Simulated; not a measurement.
Model: wurtzite AlN(10-10), 3x2 cell, 3 double layers, lowest double layer fixed; cell 9.3 x 10.0 Å; about 6 Å thick over its heavy atoms, 24 atoms held. Computed with PBE-D3(BJ) (plane waves to 420 eV, PAW). k mesh 1 x 1 x 1. The slab states were run without spin polarisation. Slab thickness, cell and mesh are as stated and are not converged limits. No zero-point or entropy terms are included. Relaxed states are local minima reached from one prepared geometry each.

One SiH4 a cell is brought to wurtzite AlN(10-10). Relaxed result near the molecule:

```
atom    x (Å)   y (Å)   z (Å)
------  -----  ------  ------
N(12)   0.008   6.837   7.224
Al(14)  1.555   7.424   6.439
N(15)   1.566   9.318   6.366
N(24)   3.114  11.820   7.216
Al(25)  3.115  10.041   7.088
N(36)   3.114   6.844   7.236
N(39)   4.663   9.318   6.364
N(60)   6.220   6.837   7.225
Si(a0)  3.073   8.120   9.777
H(a1)   1.772   7.426   9.626
H(a2)   3.061   8.879  11.072
H(a3)   4.329   7.338   9.703
H(a4)   3.147   9.323   8.831
```

### Question
What is the adsorption energy against the free SiH4 and the slab before, and how much of it is dispersion?

### Answer
-0.64 eV (negative: bound); the D3 term gives -0.37 eV of it. Bonds to the surface: Al(25)-H(a4) 1.89 Å.
